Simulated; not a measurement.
# rutile SnO2 (P4_2/mnm) under uniaxial stress along c

Cell and atoms are relaxed with PBEsol to each stress (compression positive); bands and masses by r2SCAN, rigid bands (plane waves, PAW, scalar-relativistic). Strains are changes of length against the unloaded cell.

```
SnO2
1.0
    4.76912     0.00000     0.00000
    0.00000     4.76912     0.00000
    0.00000     0.00000     3.21204
Sn O
2 4
Direct
  0.00000   0.00000   0.00000
  0.50000   0.50000   0.50000
  0.30627   0.30627   0.00000
  0.69373   0.69373   0.00000
  0.80627   0.19373   0.50000
  0.19373   0.80627   0.50000
```

| stress (GPa) | strain c (%) | strain basal x (%) | gap (eV) | mₑ* c | mₑ* basal x | mₕ* c | mₕ* basal x |
|---|---|---|---|---|---|---|---|
| -8.00 | 2.91 | -1.05 | 1.480 | 0.185 | 0.21 | 1.83 | 1.53 |
| -4.00 | 1.39 | -0.50 | 1.584 | 0.191 | 0.22 | 1.89 | 1.50 |
| -2.00 | 0.68 | -0.25 | 1.636 | 0.194 | 0.23 | 1.93 | 1.48 |
| 0 | 0 | 0 | 1.681 | 0.196 | 0.23 | 1.96 | 1.47 |
| 2.00 | -0.65 | 0.24 | 1.727 | 0.199 | 0.24 | 2.00 | 1.45 |
| 4.00 | -1.29 | 0.48 | 1.772 | 0.20 | 0.24 | 2.0 | 1.44 |
| 8.00 | -2.49 | 0.92 | 1.855 | 0.21 | 0.25 | 2.1 | 1.41 |

c is the direction of the load; basal y strains as basal x. Masses are conductivity masses at 300 K in electron masses.

Q: From the two loads next to zero, find the Young modulus and the ratio of transverse to axial strain.

A: Between -2.00 and 2.00 GPa the strain along c changes by -1.33 % and that along basal x by 0.49 %. The modulus is 4.00/0.0133 = 300 GPa and the ratio of the strains 0.37 (PBEsol, atoms relaxed).

Q: Is the response still linear at the largest tension?

A: The modulus predicts 2.66 % at -8.00 GPa; the table has 2.91 %, so the crystal is softer there.

Q: How fast does the gap move on either side of zero load?

A: Under tension, (1.636 − 1.681) eV over -2.00 GPa = 23 meV/GPa, or about -6.6 eV per unit strain; under compression, (1.727 − 1.681) eV over 2.00 GPa = 23 meV/GPa, or about -7.1 eV per unit strain. The two slopes part by 0 meV/GPa; gaps are resolved to about 0.01 eV, which allows 10 meV/GPa, so these rows don't tell them apart.

Masses are those of dilute carriers in rigid bands with one relaxation time, without polarons. Third decimals of gaps are kept for the arithmetic. Spin-orbit coupling is left out. Every relaxation keeps the rutile phase (space group P4_2/mnm under this load), so a transition, a distortion that breaks the symmetry or fracture can't show.
